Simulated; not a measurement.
InP: strain along the normal

InP (zinc blende, F-43m, 25.392 Å³/atom at rest) under an equal strain ε in the (111) plane with the normal axis free, as in a coherent film. PBEsol in a plane-wave DFT program (PAW, default set), 420 eV, 10×10×10 Γ-centred mesh, Fermi-Dirac smearing 0.05 eV; ions are relaxed within the symmetry of each cell.

Here s stands for strain and y for normal strain.

```csv
strain (%),normal strain (%)
-2.50,?
-1.25,0.77
-0.83,0.51
-0.42,0.26
0.00,0.00
0.42,-0.25
0.83,-0.50
1.25,-0.75
```

Fit y of the 7 rows that show it with a straight line. Means: s 0, y 0.006. About the means, the sum of products is -2.9525 and the sum of squares of s is 4.8556; the slope is their ratio. Least squares gives y = 0.006 - 0.6081·s. Residuals (row less fit): 0.004, -0.001, -0.001, -0.006, -0.001, -0.001, 0.004; standard error 0.004 (degrees of freedom: 5). The slope, -0.61 ± 0.00, is the elastic response of the normal axis.

Problem. Estimate the missing y (s = -2.50); what did the run itself give?

Solution. y = 0.006 - 0.6081 × (-2.50) = 1.526%. The calculation gives 1.59%, 0.064% above the prediction (2.7 % of the range of y in the table). The row lies outside the fitted rows, so this is an extrapolation. The residuals of the fitted rows are positive at both ends and negative between, a sign of slight curvature, which matters more further from zero.

One order more, fitted to all 13 runs of the series, follows each within 0.01, so the miss is the next term of a smooth law. Rows are the converged runs of the series near zero and its far end; series whose fitted rows scatter by over a few per cent of the range, as at a crossing or softening among them, aren't shown in this form. Most that stay on the fit to the last digits aren't either.
